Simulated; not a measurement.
# Defect calculation: Ni on the Ga site + N vacancy in wurtzite GaN

Method: PBE, PAW (plane waves to 420 eV). A supercell of 96 sites (3×2×2 repeats of a cell of 8 atoms) was used; the energies come from a 2×2×2 shifted sampling of its zone. Sites at the start: the Ga site; N 1.98 Å away, along c. Energies of charged states are corrected for periodic images (point charge plus alignment at distant sites). Dielectric constants: PBE linear response of the host. Host gap at this level: 1.71 eV. These values are not converged in cell size to better than tenths of an eV. The semilocal functional narrows the gap, so deep levels can fall outside it. Spin–orbit coupling is left out, and no Hubbard U is applied to the open shells. Each state is the lowest found from its start.

Formation energies E_f are given with the Fermi level at the valence-band maximum. Chemical conditions: Ga-rich (Δμ(Ga) = 0.00 eV, Δμ(N) = -0.88 eV, Δμ(Ni) = -1.01 eV, bounded by Ga3Ni2 (P-3m1); only phases computed here count, gases as isolated molecules at 0 K). Reference phases: Ga: alpha gallium, N: N2 molecule in a box, Ni: fcc Ni, ferromagnetic.

The name describes the start; the neighbours show where the atoms ended.

Charges with a result: +2, +1, 0, −1. Others weren't obtained, and one of them could lie lower, also by skipping a charge.

```tsv
charge	moment (μB)	largest move off a lattice site (Å)	neighbours of the last Ni atom of the defect at the end (Å)	image correction with alignment (eV)	E_f, Ga-rich (eV)	above the lowest spin state (eV)
+2†	2.0	0.33	N 1.91, N 1.91, N 1.91	0.46	–	0.00
+2	not spin-polarised	0.31	N 1.89, N 1.89, N 1.92	0.44	4.51	0.58
+1	3.0	0.08	N 1.93, N 1.93, N 1.93	0.08	4.17	0.00
0	2.0	0.08	N 1.96, N 1.96, N 1.96	0.01	4.75	0.00
0†	not spin-polarised	0.10	N 1.97, N 1.97, N 1.97	0.00	5.38	0.63
−1	1.0	0.52	N 2.13, N 2.13, N 2.15, Ga 2.65, Ga 2.65, Ga 2.68	0.25	6.18	0.00
```

† Not settled in this cell. Charge +2: carriers not clearly localised in the lowest state, so no level is given; the 4.51 eV belongs to a higher spin state. Charge 0: only the state without spin polarisation is marked, and the levels below use the one with 2 μB.

Starting moments that weren't kept: charge +1 began with 1 μB and ended with 3.0.

Transition levels above the valence-band maximum: ε(+1/0) = 0.57 eV; ε(0/−1) = 1.43 eV. With a charge missing or unsettled, these needn't be thermodynamic levels.

Flagged in the runs: a host whose relaxation on this sampling wasn't shown to rest.

All states together cost about 9 core-hours (a rough figure).
